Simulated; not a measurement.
Variants of one calculation on a sheet of PbI₂ (3 atoms in the cell)

```yaml
crystal:
  lattice:
    - [4.48941, 0.00000, 0.00000]
    - [-2.24471, 3.88794, 0.00000]
    - [0.00000, 0.00000, 17.74221]
  atoms:
    - { symbol: Pb, position: [0.00000, 0.00000, 0.50000] }
    - { symbol: I, position: [0.33333, 0.66667, 0.60546] }
    - { symbol: I, position: [0.66667, 0.33333, 0.39454] }
```

Base run A: PBEsol, default PAW files made with PBE, self-consistent single point.

Its settings: basis.ecutwfc = 30.9 Ry; kpoints.mp_grid.grid = 7 7 1; hamiltonian.xc = pbesol; hamiltonian.pseudopotentials = {kind: paw} (the program's default PAW files); scf.occupations.method = methfessel_paxton; scf.occupations.width = 0.0147 Ry.

The starting cell was generated: these elements placed on a structure prototype, without a prior relaxation; it need not be a known phase or ordering of this composition. Its lattice was rescaled in the plane by a random factor within 2.5 % of one. Spin-orbit coupling is off except in run C.

ΔF is the free energy per atom less that of run A. A dash stands where there is no value to compare (another energy zero or no entropy term, no result, no spin, no clean gap, or a mesh too coarse for one). Absolute energies have different zeros for different potentials, functionals, Hubbard and dispersion terms and are not compared across them.

These are the values that this program gave, and no reference. The largest force is a magnitude and doesn't show the direction.

Run A gave: largest force (eV/Å) 0.069; gap on the mesh (eV) 2.485; k-points 8.

Runs:
- B: hamiltonian.xc: pbesol → lda [LDA (PW92)]
- C: hamiltonian.xc: pbesol → lda; magnetization.noncollinear: default → true; magnetization.spin_orbit: default → true [LDA (PW92) with spin-orbit coupling]
- D: kpoints.mp_grid.shift: default → 0.5 0 0
- E: crystal.symmetry.detect: default → false
- F: scf.occupations.width: 0.0147 Ry → 0.0367 Ry
- G: scf.mixing.preconditioner: default (the program chose Resta) → kerker; scf.mixing.q_tf: default → 0.2
- H: scf.mixing.algorithm: default (the program chose MSR1) → anderson; scf.mixing.beta: default → 0.2

**Question.** What does run B change against A?

**Answer.** The largest force goes from 0.069 to 0.100 eV/Å and reverses its direction: the iodine atoms are pushed away from the lead plane in A and pulled towards it in B. The gap on the mesh goes from 2.485 to 2.407 eV.

**Question.** What does run D change against A?

**Answer.** The free energy hardly moves (within 1 meV/atom), the largest force stays at 0.069 eV/Å and the gap on the mesh goes from 2.485 to 2.657 eV. The gap rises only because the shifted mesh leaves out Γ, where run A has its lowest conduction level; the bands themselves hardly change.

| run | ΔF (meV/atom) | largest force (eV/Å) | gap on the mesh (eV) | k-points |
|---|---|---|---|---|
| A | 0.00 | 0.069 | 2.485 | 8 |
| B | – | 0.100 | 2.407 | 8 |
| C | – | 0.079 | – | 8 |
| D | -0.12 | 0.069 | 2.657 | 16 |
| E | 0.00 | 0.069 | 2.485 | 25 |
| F | 0.01 | 0.069 | 2.485 | 8 |
| G | 0.00 | 0.069 | 2.485 | 8 |
| H | 0.00 | 0.069 | 2.485 | 8 |

Keys are those of the program.
